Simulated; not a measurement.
**Refining one setting for Ca₂CuO₃ (Immm, 6 atoms in the cell)**

```
CELL_PARAMETERS angstrom
     -1.62950     1.88950     6.11950
      1.62950    -1.88950     6.11950
      1.62950     1.88950    -6.11950
ATOMIC_POSITIONS crystal
  Ca 0.85000 0.35000 0.50000
  Ca 0.15000 0.65000 0.50000
  Cu 0.50000 0.00000 0.50000
  O  0.66000 0.16000 0.50000
  O  0.34000 0.84000 0.50000
  O  0.00000 0.00000 0.00000
```

Method: PBEsol, default PAW files made with PBE (plane waves).

The starting cell comes from a database of published, mostly measured structures (it also holds non-ambient and calculated ones), without a prior relaxation at this level. Spin polarisation is off; with an odd number of electrons in the cell that forces a metal, and a magnetic state may lie lower. In the base run, with a pressure of about -4 GPa the cell is away from its equilibrium volume at this level. The program's pressure includes its estimate of the finite-basis (Pulay) stress.

Held fixed: basis.ecutwfc = 420 eV; kpoints.mp_grid.shift = 0.5 0.5 0.5; hamiltonian.xc = pbesol; hamiltonian.pseudopotentials = {kind: paw} (the program's default PAW files); scf.occupations.method = methfessel_paxton; scf.occupations.width = 0.1 eV.

ΔF is the free energy per atom less that of the last row (26 26 26).

```
kpoints.mp_grid.grid  ΔF (meV/atom)  pressure (GPa)  largest force (eV/Å)  k-points  iterations
--------------------  -------------  --------------  --------------------  --------  ----------
1 1 1                        1120.7           14.10                 2.673         1          15
2 2 2                          13.4           -3.01                 0.244         4           8
3 3 3                           6.7           -3.52                 0.163         8           7
4 4 4                          15.0           -3.32                 0.158        17           7
5 5 5                           6.6           -3.49                 0.158        27           8
6 6 6                          -3.9           -3.63                 0.150        45           7
7 7 7                          0.74           -3.56                 0.156        64           8
9 9 9                          1.32           -3.55                 0.153       125           8
11 11 11                      -0.03           -3.57                 0.154       216           8
13 13 13                       0.44           -3.57                 0.152       343           8
15 15 15                      -0.16           -3.58                 0.153       512           8
17 17 17                       0.20           -3.57                 0.151       729           8
21 21 21                       0.09           -3.58                 0.151      1331           8
26 26 26                       0.00           -3.58                 0.151      2470           9
```

Pressure within 1 GPa of the last row: from kpoints.mp_grid.grid = 2 2 2 on; the one before it is off by 18 GPa. The value it settles on is -3.6 GPa at this level of theory and with the other settings as held.

Energy within 5 meV/atom of the last row: from kpoints.mp_grid.grid = 6 6 6 on; the one before it is off by 6.6 meV/atom.

Keys are those of the program.
